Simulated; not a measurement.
# What x(K) = 0.5, 2 atoms, Cmmm does to Cs

Start from Cs in the bcc (W type) structure (space group Im-3m, No. 229; a = 6.275 Å).

The other end (x = 1) is K in the bcc (W type) structure (space group Im-3m, No. 229): 76.71 Å³/atom, gap zero.

It is then changed as follows: K replaces 50.0 % of the Cs, ordered in a cell of 2 atoms (starting symmetry Cmmm) and relaxed in cell shape, volume and positions.

All numbers come from r2SCAN/PAW, no SOC. k-mesh 8×8×8 (Γ-centred); smearing 0.05 eV (Fermi–Dirac), for the changed cell.

```json
[
 {"quantity": "volume per atom", "base": "123.55 Å³", "changed": "98.36 Å³", "shift": "-25.19 Å³"},
 {"quantity": "density", "base": "1.79 g/cm³", "changed": "1.45 g/cm³", "shift": "-0.334 g/cm³"},
 {"quantity": "band gap", "base": "zero", "changed": "zero", "shift": "–"},
 {"quantity": "mixing energy (to 0.01 eV only: unlike meshes or grids)", "base": "–", "changed": "+0.01 eV/atom", "shift": "–"},
 {"quantity": "deviation of the volume from the linear (Vegard-type) interpolation", "base": "–", "changed": "-1.8 %", "shift": "–"}
]
```

Final structure:

```
CELL_PARAMETERS angstrom
      4.05623    -4.07007     0.00000
      4.05623     4.07007     0.00000
      0.00000     0.00000     5.95816
ATOMIC_POSITIONS crystal
  K  0.00000 0.00000 0.00000
  Cs 0.50000 0.50000 0.50000
```

Each cell is one ordered arrangement of few atoms, which overstates ordering effects compared with a random alloy. Whether these cells are dynamically stable was not tested. The final runs are not spin-polarised. Under x(K) = 0.5, 2 atoms, Cmmm the cell changed shape so far that it is another structure, close to the CsCl type. Stresses of up to 0.018 GPa remain, which matter in so soft a metal and push the cell towards cubic, so its small distortion from the cubic CsCl type is not settled.
